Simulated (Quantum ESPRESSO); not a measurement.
A self-consistent single point of In₃Sb₅O₁₂ (I-43m, 40 atoms in the cell) with Quantum ESPRESSO

Level of theory: PBEsol, GBRV 1.5 ultrasoft (PBESOL) pseudopotentials (plane waves; Quantum ESPRESSO).

Input as run:

```fortran
&CONTROL
  calculation = 'scf',
  prefix = 'pwscf',
  outdir = './tmp/',
  pseudo_dir = './',
  verbosity = 'high',
  tprnfor = .true.,
  tstress = .true.,
/
&SYSTEM
  ibrav = 3,
  celldm(1) = 19.981548302,
  nat = 40,
  ntyp = 3,
  ecutwfc = 40,
  ecutrho = 200,
  occupations = 'fixed',
  nbnd = 192,
/
&ELECTRONS
  conv_thr = 1.0d-10,
/
ATOMIC_SPECIES
In   114.8180  in_pbesol_v1.4.uspp.F.UPF
Sb   121.7600  sb_pbesol_v1.4.uspp.F.UPF
O     15.9990  o_pbesol_v1.2.uspp.F.UPF
ATOMIC_POSITIONS {angstrom}
In   -2.643445000    5.286890000    0.000000000
In   -5.286890000    0.000000000    2.643445000
In   -2.643445000    0.000000000    5.286890000
In    0.000000000    5.286890000    2.643445000
In    0.000000000    2.643445000    5.286890000
In   -5.286890000    2.643445000    0.000000000
Sb   -2.738714758    2.738714758    2.738714758
Sb    2.548175242    2.548175242    2.548175242
Sb   -2.548175242   -2.548175242    2.548175242
Sb   -2.548175242    2.548175242   -2.548175242
Sb    0.000000000    7.586369937    0.000000000
Sb    0.000000000    2.987410063    0.000000000
Sb   -7.586369937    0.000000000    0.000000000
Sb   -2.987410063    0.000000000    0.000000000
Sb    0.000000000    0.000000000    7.586369937
Sb    0.000000000    0.000000000    2.987410063
O    -6.991700549    1.455692293   -1.455692293
O    -3.831197707    3.831197707   -1.704810549
O    -3.582079451    1.455692293    1.455692293
O    -1.455692293   -1.455692293    6.991700549
O    -6.991700549   -1.455692293    1.455692293
O     1.455692293    1.455692293    6.991700549
O     1.704810549    3.831197707    3.831197707
O    -1.455692293    1.455692293    3.582079451
O    -3.831197707   -1.704810549    3.831197707
O     1.455692293    6.991700549    1.455692293
O    -1.455692293    6.991700549   -1.455692293
O    -1.455692293    3.582079451    1.455692293
O    -1.088147700   -1.088147700    4.250342347
O    -4.250342347    1.088147700   -1.088147700
O    -4.198742300    4.198742300    1.036547653
O    -6.323437653    1.088147700    1.088147700
O    -1.088147700    1.088147700    6.323437653
O    -4.250342347   -1.088147700    1.088147700
O     1.088147700    1.088147700    4.250342347
O    -1.036547653    4.198742300    4.198742300
O     1.088147700    4.250342347    1.088147700
O    -4.198742300    1.036547653    4.198742300
O    -1.088147700    6.323437653    1.088147700
O    -1.088147700    4.250342347   -1.088147700
K_POINTS {automatic}
2 2 2  0 0 0
```

Log, with long lists cut:

```
     G-vector sticks info
     --------------------
     sticks:   dense  smooth     PW     G-vecs:    dense   smooth      PW
     Sum        4479    3589    981               190369   136337   19477

     bravais-lattice index     =            3
     lattice parameter (alat)  =      19.9815  a.u.
     unit-cell volume          =    3988.9392 (a.u.)^3
     number of atoms/cell      =           40
     number of atomic types    =            3
     number of electrons       =       372.00
     number of Kohn-Sham states=          192
     kinetic-energy cutoff     =      40.0000  Ry
     charge density cutoff     =     200.0000  Ry
     scf convergence threshold =      1.0E-10
     mixing beta               =       0.7000
     number of iterations used =            8  plain     mixing
     Exchange-correlation= SLA  PW   PSX  PSC
                           (   1   4  10   8   0   0   0)

     crystal axes: (cart. coord. in units of alat)
               a(1) = (   0.500000   0.500000   0.500000 )
               a(2) = (  -0.500000   0.500000   0.500000 )
               a(3) = (  -0.500000  -0.500000   0.500000 )

     reciprocal axes: (cart. coord. in units 2 pi/alat)
               b(1) = (  1.000000  0.000000  1.000000 )
               b(2) = ( -1.000000  1.000000  0.000000 )
               b(3) = (  0.000000 -1.000000  1.000000 )

     ./in_pbesol_v1.4.uspp.F.UPF
     Pseudo is Ultrasoft + core correction, Zval = 13.0
     Using radial grid of  889 points,  6 beta functions with:
     Q(r) pseudized with  6 coefficients,  rinner =    1.400   1.400   1.400
                                                       1.400   1.400

     ./sb_pbesol_v1.4.uspp.F.UPF
     Pseudo is Ultrasoft + core correction, Zval = 15.0
     Using radial grid of  891 points,  6 beta functions with:
     Q(r) pseudized with  8 coefficients,  rinner =    1.350   1.350   1.350
   [... lines left out ...]
         3        In     tau(   3) = (  0.2500000  0.2500000  0.5000000  )
         4        In     tau(   4) = (  0.2500000  0.5000000 -0.2500000  )
         5        In     tau(   5) = (  0.5000000  0.2500000  0.2500000  )
         6        In     tau(   6) = ( -0.5000000  0.7500000 -0.2500000  )
   [... 29 lines left out ...]
        36        O      tau(  36) = (  0.2990600  0.4951200  0.0000000  )
        37        O      tau(  37) = (  0.2058200  0.2990600 -0.2990600  )
        38        O      tau(  38) = (  0.0000000  0.4951200  0.2990600  )
        39        O      tau(  39) = (  0.0000000  0.7009400 -0.4951200  )
        40        O      tau(  40) = ( -0.2058200  0.5048800 -0.5048800  )

     number of k points=     3
                       cart. coord. in units 2pi/alat
        k(    1) = (   0.0000000   0.0000000   0.0000000), wk =   0.2500000
        k(    2) = (   0.0000000   0.5000000  -0.5000000), wk =   1.5000000
        k(    3) = (   0.0000000   0.0000000  -1.0000000), wk =   0.2500000

     Dense  grid:   190369 G-vectors     FFT dimensions: (  80,  80,  80)

     Smooth grid:   136337 G-vectors     FFT dimensions: (  72,  72,  72)

     Initial potential from superposition of free atoms

     starting charge     352.9998, renormalised to     372.0000
     Self-consistent Calculation

     iteration #  1     ecut=    40.00 Ry     beta= 0.70
     Davidson diagonalization with overlap

---- Real-time Memory Report at c_bands before calling an iterative solver
           691 MiB given to the printing process from OS
           470 MiB allocation reported by mallinfo(arena+hblkhd)
------------------
     ethr =  1.00E-02,  avg # of iterations =  2.0

     total energy              =   -3412.89520107 Ry
     estimated scf accuracy    <      14.89673581 Ry

     iteration #  2     ecut=    40.00 Ry     beta= 0.70
     Davidson diagonalization with overlap

---- Real-time Memory Report at c_bands before calling an iterative solver
          1088 MiB given to the printing process from OS
           535 MiB allocation reported by mallinfo(arena+hblkhd)
------------------
     ethr =  4.00E-03,  avg # of iterations =  3.0

     total energy              =   -3416.14065273 Ry
     estimated scf accuracy    <      12.65108196 Ry

     iteration #  3     ecut=    40.00 Ry     beta= 0.70
   [... lines left out ...]
------------------
     ethr =  3.40E-03,  avg # of iterations =  3.0

     total energy              =   -3419.12035580 Ry
     estimated scf accuracy    <       0.88108789 Ry

   [... 10 blocks of this kind left out ...]

     iteration # 14     ecut=    40.00 Ry     beta= 0.70
     Davidson diagonalization with overlap

---- Real-time Memory Report at c_bands before calling an iterative solver
          1122 MiB given to the printing process from OS
           568 MiB allocation reported by mallinfo(arena+hblkhd)
------------------
     ethr =  2.70E-13,  avg # of iterations =  2.0

     total energy              =   -3419.28103525 Ry
     estimated scf accuracy    <          1.6E-10 Ry

     iteration # 15     ecut=    40.00 Ry     beta= 0.70
     Davidson diagonalization with overlap

---- Real-time Memory Report at c_bands before calling an iterative solver
          1122 MiB given to the printing process from OS
           568 MiB allocation reported by mallinfo(arena+hblkhd)
------------------
     ethr =  1.00E-13,  avg # of iterations =  2.0
     End of self-consistent calculation

          k = 0.0000 0.0000 0.0000 ( 17117 PWs)   bands (ev):

   -19.6118 -19.6118 -19.6118 -19.6072 -19.6071 -19.6071 -19.5770 -19.5770
   -19.5770 -19.5754 -19.5754 -19.5754 -19.5360 -19.5360 -19.5351 -19.5351
   -19.5351 -19.5339 -19.4669 -19.4669 -19.4669 -19.4662 -19.4662 -19.4662
   [... 21 lines left out ...]

     occupation numbers
     1.0000   1.0000   1.0000   1.0000   1.0000   1.0000   1.0000   1.0000
     1.0000   1.0000   1.0000   1.0000   1.0000   1.0000   1.0000   1.0000
     1.0000   1.0000   1.0000   1.0000   1.0000   1.0000   1.0000   1.0000
   [... 21 lines left out ...]

          k = 0.0000 0.5000-0.5000 ( 17048 PWs)   bands (ev):

   -19.6105 -19.6104 -19.6104 -19.6096 -19.6085 -19.6077 -19.5772 -19.5772
   -19.5771 -19.5753 -19.5753 -19.5752 -19.5359 -19.5359 -19.5353 -19.5352
   -19.5352 -19.5339 -19.4671 -19.4670 -19.4669 -19.4661 -19.4661 -19.4660
   [... 21 lines left out ...]

     occupation numbers
     1.0000   1.0000   1.0000   1.0000   1.0000   1.0000   1.0000   1.0000
     1.0000   1.0000   1.0000   1.0000   1.0000   1.0000   1.0000   1.0000
     1.0000   1.0000   1.0000   1.0000   1.0000   1.0000   1.0000   1.0000
   [... 21 lines left out ...]

          k = 0.0000 0.0000-1.0000 ( 16932 PWs)   bands (ev):

   -19.6135 -19.6135 -19.6080 -19.6072 -19.6072 -19.6072 -19.5773 -19.5773
   -19.5773 -19.5752 -19.5752 -19.5752 -19.5358 -19.5358 -19.5353 -19.5353
   -19.5353 -19.5340 -19.4671 -19.4671 -19.4671 -19.4659 -19.4659 -19.4659
   [... 21 lines left out ...]

     occupation numbers
     1.0000   1.0000   1.0000   1.0000   1.0000   1.0000   1.0000   1.0000
     1.0000   1.0000   1.0000   1.0000   1.0000   1.0000   1.0000   1.0000
     1.0000   1.0000   1.0000   1.0000   1.0000   1.0000   1.0000   1.0000
   [... 21 lines left out ...]

     highest occupied, lowest unoccupied level (ev):     8.7299   11.1612

!    total energy              =   -3419.28103525 Ry
     estimated scf accuracy    <          1.3E-12 Ry

     The total energy is the sum of the following terms:
     one-electron contribution =   -1479.65218117 Ry
   [... lines left out ...]

     convergence has been achieved in  15 iterations

     Forces acting on atoms (cartesian axes, Ry/au):

     atom    1 type  1   force =     0.00000000    0.00000000   -0.00000000
     atom    2 type  1   force =    -0.00000000   -0.00000000    0.00000000
     atom    3 type  1   force =    -0.00000000    0.00000000   -0.00000000
     atom    4 type  1   force =    -0.00000000   -0.00000000    0.00000000
     atom    5 type  1   force =     0.00000000   -0.00000000    0.00000000
     atom    6 type  1   force =    -0.00000000   -0.00000000    0.00000000
   [... 29 lines left out ...]
     atom   36 type  3   force =     0.00742444   -0.00714597   -0.00714597
     atom   37 type  3   force =     0.00714597    0.00742444    0.00714597
     atom   38 type  3   force =     0.00714597   -0.00742444   -0.00714597
     atom   39 type  3   force =    -0.00714597   -0.00742444    0.00714597
     atom   40 type  3   force =    -0.00714597    0.00742444   -0.00714597

     Total force =     0.071358     Total SCF correction =     0.000002

          total   stress  (Ry/bohr**3)                   (kbar)     P=        3.21
   0.00002183   0.00000000   0.00000000            3.21        0.00        0.00
  -0.00000000   0.00002183  -0.00000000           -0.00        3.21       -0.00
   0.00000000  -0.00000000   0.00002183            0.00       -0.00        3.21

   JOB DONE.
```

The run converged in 15 iterations.

The starting cell comes from a database of computed structures (which also holds hypothetical and non-ambient phases and stackings), without a prior relaxation at this level. Spin-orbit coupling is off.

Cost on one core of a shared machine: roughly 10 min.
